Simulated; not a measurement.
Consider La vacancy in rhombohedral LaAlO3, charge state -3. These are PBE, PAW (plane waves to 420 eV) values and carry that method's errors.

Cell of 120 host sites held at the relaxed PBE lattice; the Γ point alone; Fermi-Dirac width 0.01 eV, spin-restricted; finite-size errors left in. Static, classical nuclei. Spin-orbit coupling is left out. The charge state is imposed; whether it is stable for some Fermi level was not computed. Forms of the defect that were not tried may lie lower.

Barriers: single points on a 2×2×2 k-point mesh shifted by half a step along c at the bands' geometries (they differ from the bands' own by up to 0.11 eV, and are uncertain by about as much).

Relaxed starting cell (atoms counted from 1):

```xyz
119
Lattice="10.8265 0.0000 0.0000 -5.4132 9.3760 0.0000 0.0000 0.0000 13.1933" Properties=species:S:1:pos:R:3 pbc="T T T"
La    -2.6913     7.7789     5.4972
La     5.3756     3.1215     5.4975
La     2.7225     7.8404     5.4977
La    -0.0018     3.1211    12.0940
La    -2.7114     7.8141    12.0943
La     5.4168     3.1213    12.0940
La     2.7019     7.8044    12.0941
Al    -0.0021     3.1213     2.2398
Al    -2.7221     7.8166     2.2059
Al     5.4236     3.1293     2.2060
Al     2.7048     7.7943     2.2059
Al     0.0011    -0.0076     0.0115
Al    -2.7135     4.6831     0.0113
Al     5.4109    -0.0040    -0.0069
Al     2.7059     4.6887     0.0117
O     -0.2317     1.5601     1.0772
O     -2.9552     6.2492     1.1026
O      5.1767     1.5612     1.0854
O      2.4568     6.2559     1.0874
O     -1.2412     4.1014     1.0794
O     -3.9323     8.8013     1.0897
O      4.1809     4.1150     1.1054
O      1.4688     8.7927     1.0875
O      2.9471     0.0035     3.2980
O      0.1929     4.7526     3.1974
O      8.3402    -0.0264     3.2871
O      5.6957     4.6882     3.2978
O     -1.5121     2.4736     3.1969
O     -4.2075     7.2710     3.2970
O      3.9663     2.5424     3.2870
O      1.2234     7.2337     3.2972
O      1.3139     2.1367     3.1959
O     -1.4847     6.8463     3.2851
O      6.6506     2.1256     3.2958
O      3.9204     6.7792     3.2957
O      1.4642     3.7045     1.0776
O     -1.2414     8.3878     1.0856
O      6.8799     3.6849     1.0875
O      4.1783     8.3779     1.1035
La    -0.0084     0.0026     9.8771
La    -2.7003     4.6866     9.8772
La     5.4107    -0.0039     9.8516
La     2.7019     4.6759     9.8773
La    -0.0055     0.0961     3.3836
La    -2.6201     4.6368     3.3842
La     5.4111    -0.0040     3.3254
La     2.6192     4.6308     3.3843
Al    -0.0113     0.0402     6.5811
Al    -2.6658     4.6701     6.5811
Al     5.4113    -0.0040     6.6022
Al     2.6709     4.6540     6.5812
Al     2.6707     1.5888     4.4140
Al    -0.0112     6.2026     4.4138
Al     8.1605     1.5726     4.4137
Al     5.4112     6.2468     4.3928
O      2.6255     3.1222     5.4965
O     -0.2250     7.8226     5.4891
O      7.8535     3.1218     5.4969
O      5.1893     7.7974     5.5040
O      4.1790     0.9639     5.4913
O      1.4825     5.6944     5.4987
O      9.5093     0.8450     5.4985
O      6.8639     5.6643     5.5060
O      0.1923     1.4895     7.7988
O     -2.4865     6.2686     7.7088
O      5.6964     1.5536     7.6986
O      2.9477     6.2379     7.6993
O      1.3142     4.1050     7.7985
O     -1.4924     8.8390     7.6988
O      6.6507     4.1164     7.6984
O      3.9288     8.7710     7.7088
O     -1.5118     3.7690     7.7975
O     -4.1896     8.3845     7.6969
O      3.9665     3.6987     7.7070
O      1.2060     8.3463     7.6965
O      1.4826     0.5499     5.4976
O     -1.3167     5.3980     5.4970
O      6.8638     0.5790     5.4893
O      4.1792     5.2805     5.5048
La     2.7021     1.5673     1.1178
La    -0.0086     6.2405     1.1178
La     8.1260     1.5565     1.1176
La     5.4108     6.2469     1.1436
La     2.6192     1.6116     7.6109
La    -0.0055     6.1463     7.6110
La     8.2067     1.6061     7.6111
La     5.4114     6.2466     7.6696
Al     2.7060     1.5542    10.9833
Al     0.0011     6.2504    10.9834
Al     8.1131     1.5598    10.9831
Al     5.4109     6.2468    11.0017
Al    -0.0021     3.1217     8.7551
Al    -2.7084     7.8246     8.7889
Al     5.4238     3.1137     8.7889
Al     2.6914     7.8024     8.7889
O      2.4570    -0.0114     9.9055
O     -0.2314     4.6840     9.9163
O      7.8715    -0.0045     9.8897
O      5.1763     4.6829     9.9077
O      1.4642     2.5392     9.9180
O     -1.2352     7.2420     9.8924
O      6.8799     2.5593     9.9082
O      4.1718     7.2324     9.9107
O      2.9555     3.1207    12.0950
O      0.2398     7.8133    12.0824
O      8.3540     3.1208    12.0948
O      5.6532     7.8040    12.1079
O      1.2341     0.9804    12.0944
O     -1.4802     5.6822    12.0945
O      6.6405     0.9839    12.0820
O      3.9414     5.6760    12.1071
O      3.9414     0.5655    12.0804
O      1.2342     5.2611    12.0931
O      9.3463     0.5596    12.0927
O      6.6406     5.2575    12.1049
O     -1.2409     2.1429     9.9163
O     -3.9444     6.8273     9.9082
O      4.1815     2.1288     9.8908
O      1.4810     6.8190     9.9062
```
Cell charge -3.

End state 1 differs by these moves (Å; atoms that move under 0.08 Å are left out):

```csv
atom,element,Δx,Δy,Δz
2,La,-0.06,0.05,-0.09
3,La,-0.02,-0.13,-0.09
19,O,0.05,0.06,-0.09
22,O,0.03,-0.08,-0.11
25,O,-0.12,-0.07,0.10
28,O,0.03,0.05,0.09
30,O,0.05,-0.14,0.01
32,O,-0.10,-0.03,0.10
35,O,0.10,0.18,0.00
36,O,-0.08,-0.01,-0.08
44,La,-0.02,-0.13,-0.09
45,La,-0.06,0.05,-0.09
47,La,-2.54,-1.46,2.02
56,O,-0.12,-0.07,0.10
61,O,-0.10,-0.03,0.10
62,O,0.10,0.18,0.00
64,O,0.05,0.06,-0.10
68,O,-0.08,0.00,-0.08
72,O,0.03,-0.08,-0.11
77,O,0.05,-0.14,0.01
79,O,0.03,0.05,0.09
80,La,0.00,0.09,0.06
81,La,0.09,-0.05,0.06
83,La,-0.09,-0.05,0.04
84,La,0.09,-0.05,0.06
85,La,0.00,0.09,0.06
86,La,-0.09,-0.05,0.04
```

**Question.** What forward and backward barriers to end state 1 does PBE, PAW give?

**Answer.** forward 4.16 eV, backward 4.16 eV; at the saddle point atom 47 has neighbours 2 O at 2.22, 2 O at 2.25 Å. The saddle point's order was not checked, and it lies on a symmetry element of the cell, where a band can be held.
